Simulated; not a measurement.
A 96-atom cell of Sc on the Ga site in wurtzite GaN, charge 0, off equilibrium (a step of a relaxation). All values below come from PBE, PAW (plane waves to 420 eV). 2×2×2 shifted k-points, no spin polarisation. The relaxation began from host sites, with small random moves. Other starts of this defect can end lower.

```
96
Lattice="9.655 0.000 0.000 0.000 11.149 0.000 0.000 0.000 10.486" Properties=species:S:1:pos:R:3 pbc="T T T"
Sc     0.001     1.851     5.246
Ga    -0.013     3.714     2.614
Ga     1.603     0.927     2.621
Ga     1.643     4.648     5.244
N      0.006     1.859     2.020
N      0.000     3.760     4.579
N      1.658     0.906     4.591
N      1.618     4.657     1.968
Ga     0.003     1.855    10.495
Ga     0.008     3.707     7.872
Ga     1.581     0.918     7.872
Ga     1.612     4.648    10.485
N      0.033     1.862     7.288
N     -0.001     3.714     9.861
N      1.609     0.922     9.869
N      1.629     4.632     7.222
Ga    -0.004     7.423     5.239
Ga     0.000     9.288     2.632
Ga     1.612     6.509     2.621
Ga     1.630    10.220     5.260
N     -0.001     7.435     1.971
N     -0.009     9.301     4.584
N      1.616     6.524     4.589
N      1.606    10.203     1.977
Ga    -0.003     7.431    10.494
Ga    -0.005     9.277     7.869
Ga     1.607     6.512     7.865
Ga     1.613    10.217    10.494
N     -0.002     7.432     7.219
N      0.003     9.284     9.838
N      1.609     6.506     9.841
N      1.606    10.242     7.209
Ga     3.234     1.877     5.231
Ga     3.215     3.723     2.609
Ga     4.824     0.921     2.618
Ga     4.827     4.640     5.256
N      3.228     1.858     1.976
N      3.210     3.700     4.606
N      4.823     0.922     4.585
N      4.831     4.650     1.976
Ga     3.217     1.860    10.487
Ga     3.209     3.718     7.867
Ga     4.825     0.931     7.867
Ga     4.823     4.648    10.481
N      3.230     1.863     7.220
N      3.222     3.717     9.838
N      4.832     0.925     9.840
N      4.821     4.652     7.223
Ga     3.220     7.430     5.246
Ga     3.222     9.290     2.615
Ga     4.828     6.504     2.624
Ga     4.822    10.221     5.240
N      3.217     7.429     1.970
N      3.231     9.280     4.590
N      4.824     6.495     4.592
N      4.825    10.208     1.964
Ga     3.213     7.436    10.484
Ga     3.226     9.293     7.859
Ga     4.833     6.508     7.870
Ga     4.824    10.218    10.477
N      3.215     7.441     7.218
N      3.217     9.288     9.840
N      4.830     6.502     9.841
N      4.834    10.225     7.221
Ga     6.421     1.829     5.233
Ga     6.436     3.721     2.615
Ga     8.023     0.906     2.627
Ga     7.997     4.665     5.242
N      6.429     1.861     1.979
N      6.460     3.722     4.610
N      7.955     0.867     4.588
N      8.044     4.651     1.972
Ga     6.426     1.862    10.495
Ga     6.425     3.707     7.865
Ga     8.027     0.934     7.912
Ga     8.044     4.648    10.478
N      6.426     1.858     7.226
N      6.435     3.712     9.844
N      8.047     0.926     9.869
N      8.061     4.654     7.216
Ga     6.426     7.430     5.250
Ga     6.433     9.280     2.612
Ga     8.042     6.508     2.621
Ga     8.025    10.215     5.236
N      6.438     7.425     1.969
N      6.413     9.267     4.583
N      8.039     6.509     4.595
N      8.045    10.201     1.970
Ga     6.435     7.428    10.482
Ga     6.452     9.295     7.855
Ga     8.049     6.495     7.861
Ga     8.040    10.208    10.482
N      6.438     7.424     7.220
N      6.441     9.290     9.832
N      8.050     6.504     9.838
N      8.027    10.194     7.208
```

Which atoms (counted from 1) feel the largest forces, and how much energy is released by the end of this relaxation?


| atom | Fx | Fy | Fz | size (eV/Å) |
|---|---|---|---|---|
| Ga68 | 0.98 | 0.08 | 0.03 | 0.99 |
| N13 | -0.86 | -0.11 | 0.45 | 0.98 |
| Ga11 | 0.88 | 0.14 | 0.41 | 0.98 |
| N6 | -0.06 | 0.91 | -0.02 | 0.91 |
| N70 | -0.69 | -0.42 | -0.24 | 0.85 |
| N7 | 0.63 | -0.38 | -0.32 | 0.80 |
Relaxation lowers the energy by 0.27 eV.
